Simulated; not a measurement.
The reference is CsBr in the CsCl type structure (space group Pm-3m, No. 221; a = 4.389 Å). Axes: x, y, z lie along the cube axes.

All numbers come from plane-wave PAW DFT at the PBE level (unnamed code 420 eV), no spin-orbit coupling.

A first run, uniaxial strain ε_xx = +1.63 %, gives secant values C11 ≈ 26 GPa and C12 ≈ 4.6 GPa from its stress. A second run applies isotropic strain +1.36 %.

**Question.** What does linear elasticity predict for the bulk modulus −ΔP/(ΔV/V₀) in the second run, and what does the run give?

**Answer.** Linear elasticity: (C11 + 2 C12)/3 = 12 GPa. The run gives 11 GPa; any difference comes from nonlinear terms at these strains and numerical noise.

Whether these cells are dynamically stable was not tested.
